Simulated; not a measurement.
Take WSi₂ (space group I4/mmm, No. 139; relaxed with 0.1 eV smearing) as the base.

```xyz
3
Lattice="-1.6145 1.6145 3.9349 1.6145 -1.6145 3.9349 1.6145 1.6145 -3.9349" Properties=species:S:1:pos:R:3 pbc="T T T"
Si     0.0000     0.0000     5.2372
Si     0.0000     0.0000     2.6326
W      0.0000     0.0000     0.0000
```

Cartesian axes are those of the cell as printed.

The values are results of Kohn–Sham DFT with the PBE functional, run with PAW and 420 eV plane waves, no spin-orbit coupling, not measurements.

It is then changed as follows: the cell is compressed by 2.00 % along x with no lateral relaxation; the atoms relax in the strained cell.

Predict the stress tensor and what it implies for the stiffness.

Stress of the strained cell less that of the base (GPa, compression positive):
```
    8.8     0.0     0.0
    0.0     2.6     0.0
    0.0     0.0     2.0
```

Then −Δσ_ii/ε with ε = -0.0200 gives secant stiffness values (nonlinear terms included at this strain): C11 ≈ 438 GPa, C12 ≈ 128 GPa and C13 ≈ 101 GPa.

As a check, the harmonic strain energy −½ V₀ Δσ:ε is 7.5 meV/atom; the computed energy rise is 7.3 meV/atom.

Whether these cells are dynamically stable was not tested. The final runs are not spin-polarised.
